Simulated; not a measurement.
MgO under load (space group I4/mmm), r2SCAN, rigid bands. Condition of this run: uniaxial stress along [001] of 9 GPa (compression positive) (the target of the relaxation). Band gap 5.73 eV, N_c = 5.98e18 cm⁻³ and N_v = 1.59e20 cm⁻³ at 300 K, conductivity masses along x (a = (0.00, 2.12, 2.04) Å; b = (2.12, 0.00, 2.04) Å; c = (2.12, 2.12, 0.00) Å) of 0.366 mₑ (electrons) and 2.06 mₑ (holes). Take k_BT = 0.02585 eV.

Question: Find the intrinsic carrier density and the intrinsic Fermi level.

Answer: n_i = √(N_c N_v) exp(−E_g/2k_BT) = 3.08e19 × exp(−110.82) = 2.3e-29 cm⁻³. The level lies (k_BT/2) ln(N_v/N_c) = 42 meV from mid-gap (positive towards the conduction band). Each 0.1 eV added to the gap lowers n_i by a factor of 6.9.

Question: A film of it is 8 nm thick, with its normal along the direction named. Estimate the confinement energies in an infinite well.

Answer: ħ²π²/(2m t²) = 0.376 eV·nm²/(m/mₑ × t²) gives 16.1 meV for electrons and 2.85 meV for holes, so the gap would widen to about 5.75 eV. Finite barriers and nonparabolic bands lower this, and with several valleys or bands the heaviest mass along the normal sets the lowest level, not this average.

Question: What thermal injection velocity √(2k_BT/πm) limits a ballistic channel along the direction named?

Answer: 8.89e6 cm/s for electrons and 3.75e6 cm/s for holes, a ratio of √(m_h/m_e) = 2.37, for dilute carriers.

Rigid bands with the computed gap; masses take one relaxation time for all states. Spin-orbit coupling is left out. Geometry: cell and atoms relaxed with PBEsol.
